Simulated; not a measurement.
# Pressure series in PbI2

The reference is PbI2 in the CdI2 type structure (space group P-3m1, No. 164; a = 4.560 Å, c = 7.054 Å).

Cell and atoms are relaxed at each pressure.

Level of theory: r2SCAN+rVV10, PAW, 500 eV (spin-orbit coupling left out).

Candidates:
(a) pressure 0.9 GPa
(b) pressure 22.5 GPa
(c) pressure 9 GPa
(d) pressure 2.1 GPa
(e) pressure 30 GPa

Before the change:

* **c/a ratio**: 1.547

Task: Order them by c/a ratio, highest first.

Result: (e) pressure 30 GPa (1.893), (b) pressure 22.5 GPa (1.809), (c) pressure 9 GPa (1.634), (d) pressure 2.1 GPa (1.542), (a) pressure 0.9 GPa (1.537)

The mesh was chosen for an insulator and is coarse for the gapless case. From pressure 30 GPa on, the axis ratios lie over 15 % from the base's, so the cell there is far from its starting form. Load acts through the strain it causes; cell and atoms are relaxed under it. No phonon test of stability was made. Competing high-pressure phases were not computed. The final runs are not spin-polarised.
